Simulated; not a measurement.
Several settings converged on NbN (P6_3/mmc, 4 atoms in the cell)

```xyz
4
Lattice="2.9605 0.0000 0.0000 -1.4803 2.5639 0.0000 0.0000 0.0000 5.9159" Properties=species:S:1:pos:R:3 pbc="T T T"
Nb     0.0000     0.0000     2.9579
Nb     0.0000     0.0000     0.0000
N      1.4803     0.8546     1.4790
N      0.0000     1.7093     4.4369
```

Base method: LDA (PW92), default PAW files made with PBE (plane waves).

Base settings: basis.ecutwfc = 30.9 Ry; kpoints.mp_grid.grid = 13 13 6; hamiltonian.xc = lda; hamiltonian.pseudopotentials = {kind: paw} (the program's default PAW files); scf.occupations.method = fermi_dirac; scf.occupations.width = 0.0073 Ry.

Core times come from one kind of shared machine, to one figure; runs under 30 s give none.

**Zone-centre phonons against the cutoff**

In this ladder: phonons.method = dfpt.

The mesh stays at the base's, so the ladder's end is converged at best in this setting alone.

Frequencies are those of the unrelaxed cell, without the LO-TO term of polar crystals.

Only quantities that move along the ladder and can be compared are tabulated.

```tsv
basis.ecutwfc	highest zone-centre frequency (cm⁻¹)	lowest optical frequency (cm⁻¹)	core time / last (rough)
15.4 Ry	388.4	160.9	0.2
18.4 Ry	434.0	172.6	0.2
21.7 Ry	488.8	184.6	0.3
30.9 Ry	492.8	186.2	0.3
46.3 Ry	492.4	186.2	1
```

Coarsest basis.ecutwfc that holds the lowest optical frequency within 1 cm⁻¹ of the last step, with all finer ones: 30.9 Ry, at about 0.3 of the last step's time; the step before is off by 1.6 cm⁻¹.

Coarsest basis.ecutwfc that holds the highest zone-centre frequency within 2 cm⁻¹ of the last step, with all finer ones: 30.9 Ry, at about 0.3 of the last step's time; the step before is off by 3.7 cm⁻¹.

**Zone-centre phonons against the mesh**

In this ladder: phonons.method = dfpt.

Frequencies are those of the unrelaxed cell, without the LO-TO term of polar crystals.

Only quantities that move along the ladder and can be compared are tabulated.

| kpoints.mp_grid.grid | highest zone-centre frequency (cm⁻¹) | lowest optical frequency (cm⁻¹) | core time / last (rough) |
|---|---|---|---|
| 4 4 2 | 492.1 | 191.3 | – |
| 6 6 3 | 509.6 | 186.3 | – |
| 10 10 5 | 485.7 | 185.1 | 0.10 |
| 15 15 7 | 486.7 | 184.8 | 0.2 |
| 19 19 8 | 490.5 | 185.2 | 1 |

Coarsest kpoints.mp_grid.grid that holds the lowest optical frequency within 2 cm⁻¹ of the last step, with all finer ones: 6 6 3; the step before is off by 6.1 cm⁻¹.

Coarsest kpoints.mp_grid.grid that holds the highest zone-centre frequency within 10 cm⁻¹ of the last step, with all finer ones: 10 10 5, at about 0.10 of the last step's time; the step before is off by 19 cm⁻¹.

**The force threshold of a relaxation**

On NbN (P3m1, 4 atoms in the cell): one atom moved by 0.15 angstrom.

In this ladder: relax = atoms.

The mesh stays at the base's, so the ladder's end is converged at best in this setting alone.

Only quantities that move along the ladder and can be compared are tabulated.

```csv
relax.f_tol,largest force left (eV/Å),relaxation steps,core time / last (rough)
0.2 eV/Å,0.0108,4,0.5
0.05 eV/Å,0.0103,5,0.6
0.02 eV/Å,0.0102,5,0.5
0.005 eV/Å,0.0001,6,0.6
0.001 eV/Å,0.0001,7,1
```

Coarsest relax.f_tol that holds the largest force left within 0.005 eV/Å of the last step, with all finer ones: 0.005 eV/Å; the step before is off by 0.010 eV/Å.

On the base run: the starting cell comes from a database of computed structures (which also holds hypothetical and non-ambient phases and stackings), without a prior relaxation at this level. Its lattice was rescaled by up to half a per cent. Spin polarisation is off. In the base run, with a pressure of about -21 GPa the cell is away from its equilibrium volume at this level.

Keys are those of the program.
